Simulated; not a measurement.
# WSi2, response to strain

The parent structure is WSi2 (space group I4/mmm, No. 139; relaxed with 0.1 eV smearing).

```
CELL_PARAMETERS angstrom
     -1.61459     1.61459     3.93512
      1.61459    -1.61459     3.93512
      1.61459     1.61459    -3.93512
ATOMIC_POSITIONS crystal
  W  0.00000 0.00000 0.00000
  Si 0.33452 0.33452 0.00000
  Si 0.66548 0.66548 0.00000
```

Cartesian axes are those of the cell as printed.

Strains are applied to the cell and any free atomic positions relax; under biaxial strain the out-of-plane vector relaxes too; under stress the whole cell relaxes.

All numbers come from DFT with PBE, PAW potentials and a 420 eV plane-wave cutoff, without spin-orbit coupling, earlier PAW set.

Notes on the quantities. energy relative to the base: free energy F.

| change | energy relative to the base | volume per atom |
|---|---|---|
| base | 0 meV/atom | 13.68 Å³ |
| biaxial strain −1.64 %, plane normal [001], relaxed out of plane | +12 meV/atom | 13.32 Å³ |
| biaxial strain +0.53 %, plane normal [001], relaxed out of plane | +1.2 meV/atom | 13.80 Å³ |
| uniaxial stress, 0.5 GPa compression along z | 0.0 meV/atom | 13.67 Å³ |
| uniaxial stress, 8 GPa compression along x | +7.0 meV/atom | 13.51 Å³ |
| uniaxial stress, 8 GPa tension along z | +6.2 meV/atom | 13.84 Å³ |

Beyond what the load breaks, stability against distortions was not tested. The final runs are not spin-polarised.
